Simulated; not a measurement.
Input:

```yaml
crystal:
  lattice:
    - [0.04419, 2.25015, 2.25015]
    - [2.25015, 0.04419, 2.25015]
    - [2.25015, 2.25015, 0.04419]
  atoms:
    - { symbol: B, position: [0.00098, 0.00098, 0.00098] }
    - { symbol: P, position: [0.24902, 0.24902, 0.24902] }
```

Level of theory: r2SCAN with spin-orbit coupling, rigid bands (plane waves, PAW). Condition of this run: biaxial stress in (111) of 12 GPa (compression positive) (the target of the relaxation). Geometry: cell and atoms relaxed with PBEsol, then loaded as said.

**Question.** What conductivity effective mass do dilute holes have at 300 K?

**Answer.** 0.35 mₑ.

**Question.** What conductivity effective mass do dilute electrons have at 300 K?

**Answer.** 0.34 mₑ.

**Question.** And the band gap?

**Answer.** 1.15 eV at this level; semilocal functionals usually fall short of the measured gap.

Rigid bands, one relaxation time for all states, no polarons. Geometry: cell and atoms relaxed with PBEsol.
